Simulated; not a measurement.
Take ZnS in the wurtzite structure (space group P6_3mc, No. 186) as the base.

```
ZnS
1.0
    3.84528     0.00000     0.00000
   -1.92264     3.33011     0.00000
    0.00000     0.00000     6.30521
Zn S
2 2
Cartesian
  0.00000   2.22007   0.00143
  1.92264   1.11004   3.15403
  0.00000   2.22007   2.36302
  1.92264   1.11004   5.51563
```

Cartesian axes are those of the cell as printed.

Calculations: plane-wave PAW DFT at the PBE level (unnamed code 420 eV), scalar-relativistic without spin-orbit coupling.

Before the change:

```
Quantity                                     Result
-----------------------------  --------------------
Pressure                                   0.00 GPa
Gap character                           direct at Γ
Valence-band top at Γ          0.00, 0.00, -0.07 eV
Shortest interatomic distance               2.357 Å
```

One thing is altered: the cell is compressed by 0.60 % along x with no lateral relaxation, atoms relaxed at fixed cell.

Task: Estimate the effect on the pressure.

Result: The pressure (mean of the normal stresses, compression positive) goes from zero to 0.41 GPa.

Task: How does this affect the gap character?

Result: The gap character remains direct at Γ.

Task: Predict the new valence-band top at Γ.

Result: The valence-band top at Γ (three highest levels, from the VBM) goes from 0.00, 0.00, -0.07 eV to 0.00, -0.03, -0.10 eV.

Task: Estimate the effect on the shortest interatomic distance.

Result: The shortest interatomic distance decreases by 0.006 Å to 2.351 Å.

The cells carry an imposed strain or load. No phonon test of stability was made. Labels are those of the standard path for the cell's own space group.
